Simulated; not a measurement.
Base system: Pb in the fcc (Cu type) structure (space group Fm-3m, No. 225; a = 5.0339 Å). Axes: x, y, z lie along the cube axes.

Calculations: plane-wave PAW DFT at the PBE level (unnamed code 420 eV), no spin-orbit coupling.

Now apply this change: an isotropic linear strain of +1.26 %; the atoms relax in the strained cell.

Problem. Predict the stress tensor and what it implies for the stiffness.

Solution. Stress of the strained cell less that of the base (GPa, compression positive):
```
   -1.4     0.0     0.0
    0.0    -1.4     0.0
    0.0     0.0    -1.4
```

Then B = −ΔP/(ΔV/V₀) with ΔV/V₀ = 0.0383 gives secant stiffness values (nonlinear terms included at this strain): B ≈ 36 GPa.

As a check, the harmonic strain energy −½ V₀ Δσ:ε is 5.1 meV/atom; the computed energy rise is 5.4 meV/atom.

Whether these cells are dynamically stable was not tested.
